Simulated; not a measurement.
## Step by step: energy of one form of PtC over another

This concerns the energy of one form of PtC over another. The value is E(A) − E(B), in meV per atom.

A: PtC (rock salt, Fm-3m), 2 atoms in the cell; this is a structure built by hand that this text hasn't matched to a measured one.
```yaml
crystal:
  lattice:
    - [0.00000, 2.23284, 2.23284]
    - [2.23284, 0.00000, 2.23284]
    - [2.23284, 2.23284, 0.00000]
  atoms:
    - { symbol: C, position: [0.00000, 0.00000, 0.00000] }
    - { symbol: Pt, position: [0.50000, 0.50000, 0.50000] }
```

B: PtC (zinc blende, F-43m), 2 atoms in the cell; this is a structure built by hand that this text hasn't matched to a measured one.
```
CELL_PARAMETERS angstrom
      0.00000     2.35902     2.35902
      2.35902     0.00000     2.35902
      2.35902     2.35902     0.00000
ATOMIC_POSITIONS crystal
  Pt 0.00000 0.00000 0.00000
  C  0.25000 0.25000 0.25000
```

Method: PAW, neutral cells at 0 K with nuclei at rest, on structures from PBE. The program runs with its PAW set soft_1. Other levels take these structures. The lattices are those relaxed with PBE, so at other levels the solids can be strained. A dispersion term (D3(BJ), or D4 for r2SCAN) was computed beside these levels and is taken off wherever the name lacks it. The runs are scalar-relativistic, without spin-orbit coupling. No phonons were computed, so the higher form may be unstable once its symmetry is let go.

Total energies of the cells in eV, at zero smearing width. They compare only within one column; the weights balance every element.

| cell | atoms | weight | r2SCAN |
|---|---|---|---|
| A: PtC (rock salt) | 2 | +1 | -12787.01873 |
| B: PtC (zinc blende) | 2 | −1 | -12788.13357 |

r2SCAN: (-12787.01873) − (-12788.13357) = 1.115 eV; dividing by 2 atoms gives 557 meV/atom.

What follows from the r2SCAN value: Against the thermal energy at 300 K, k_BT = 25.9 meV, the difference of 557.4 meV per atom is 22 k_BT. To turn the order at 1000 K, where k_BT = 86.2 meV, the higher one would need 6.5 k_B per atom more entropy.
